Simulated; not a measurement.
Functionals compared on NH3 on the 1x1 (110) surface of rutile TiO2 (cut with top plane O), one in a 2x1 cell, started at the site 'over O at depth 1.2 Å', in the program (plane waves, PAW). The structure was relaxed with PBE; the other rows are single points on it, each with its references at the same level. Cutoff 420 eV (500 eV for r2SCAN).

Host crystal: rutile TiO2, with a band gap (PBE, scalar-relativistic without spin-orbit coupling).

Model: 52-atom slab, 12.7 Å thick at the start under the adsorbate, 4x3x1 mesh, Fermi-Dirac 0.01 eV, dipole correction, 24 atoms held, the rest relaxed; no symmetry held; no spin, no spin-orbit, no U, no dispersion correction. At the end it is bonded to Ti. In PBE it is, or lies within 0.03 eV of, the lowest of the starts that converged. These notes are the PBE run's. Adsorption energies are against NH3(g). A negative adsorption energy means that the adsorbate is more stable on the surface than in its reference.

```csv
functional,adsorption energy (eV)
PBE,-0.79
RPBE,(withheld)
r2SCAN,-1.05
```

Task: Some entries are withheld; supply them.

Result: 
- RPBE, adsorption energy (eV): -0.50

The program is an electronic-structure code.
